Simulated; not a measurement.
Consider CdSe in the wurtzite structure (space group P6_3mc, No. 186; a = 4.3021 Å, c = 7.0214 Å).

The change: S takes the place of Se on all its sites; the structure is relaxed again.

Levels (PAW, earlier PAW set): PBEsol (420 eV, no spin-orbit coupling); r2SCAN (500 eV, no SOC); HSE06 (420 eV, without spin-orbit coupling); PBEsol+SOC (420 eV, with spin-orbit coupling).

The resulting wurtzite CdS in one geometry, relaxed with PBEsol, under each level:

The valence-band top lists the three highest levels at Γ (Kramers pairs under SOC), from the VBM.

```tsv
level	band gap	lowest conduction level above the VBM at special points	valence-band top at Γ	electron mass	pressure
PBEsol	1.09 eV	Γ 1.09 eV; A 2.75 eV; L 3.36 eV; M 3.63 eV	0.00, 0.00, -0.05 eV	0.11 mₑ along c, 0.12 mₑ across (at Γ)	0.00 GPa
r2SCAN	1.69 eV	Γ 1.69 eV; A 3.33 eV; L 3.89 eV; M 4.20 eV	–	0.15 mₑ along c, 0.16 mₑ across (at Γ)	1.80 GPa
HSE06	2.26 eV	Γ 2.26 eV; A 3.95 eV; L 4.52 eV	–	–	–
PBEsol+SOC	1.08 eV	Γ 1.08 eV; A 2.74 eV; L 3.34 eV; M 3.61 eV	0.00, -0.02, -0.07 eV	0.11 mₑ along c, 0.12 mₑ across (at Γ)	-0.06 GPa
```

Single points use the geometry relaxed with PBEsol. Their cutoffs differ, which shifts pressures a little. Differences between runs with and without spin-orbit coupling are approximate. Effective masses come from finite differences of ±0.01 Å⁻¹. No phonon test of stability was made.
